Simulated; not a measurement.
Consider ZrN in the rock salt structure (space group Fm-3m, No. 225; a = 4.5868 Å; relaxed with 0.1 eV smearing). Axes: x, y, z lie along the cube axes.

The values are results of plane-wave PAW DFT at the r2SCAN level (unnamed code 500 eV), without spin-orbit coupling, earlier PAW set, not measurements.

The change: uniaxial strain ε_xx = −1.83 %, all other strain components held at zero; the atoms relax in the strained cell.

Question: Predict the stress tensor and what it implies for the stiffness.

Answer: Stress of the strained cell less that of the base (GPa, compression positive):
```
   11.3     0.0     0.0
    0.0     2.2     0.0
    0.0     0.0     2.2
```

Then −Δσ_ii/ε with ε = -0.0183 gives secant stiffness values (nonlinear terms included at this strain): C11 ≈ 616 GPa, C12 ≈ 122 GPa and C13 ≈ 122 GPa.

As a check, the harmonic strain energy −½ V₀ Δσ:ε is 7.8 meV/atom; the computed energy rise is 7.5 meV/atom.

Stability against distortions was not tested. All final runs are without spin polarisation.
